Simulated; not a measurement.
For GeS (model structure, started from the WC type, P-6m2, No. 187, 2 atoms in the cell), PBEsol (plane waves, PAW) gives:

- lattice parameter a = 3.533 Å
- c axis length = 3.499 Å
- formation enthalpy = -0.095 eV/atom

### Question
What does PBE-D3(BJ) (PAW) give for the same quantities?

### Answer

- lattice constant a: 3.557 Å (increases by 0.7 %)
- lattice parameter c: 3.512 Å (goes up by 0.4 %)
- formation enthalpy: -0.110 eV/atom (moves by -0.015 eV/atom)

Changes are worked out from the printed values.

Unless a cell is named, each level is at its own relaxed cell (PBEsol 18.91, PBE-D3(BJ) 19.24 Å³/atom).

Caveats: a distance lies near a switch of the dispersion term, which can move the cell (PBE-D3(BJ)). The program's density-functional and Hartree–Fock values are scalar-relativistic unless marked +SOC, with PAW data made under PBE.

A model structure was made by putting elements into a prototype or built by hand; it is no filed structure, need not be a known phase, and can be a saddle point held by its symmetry.
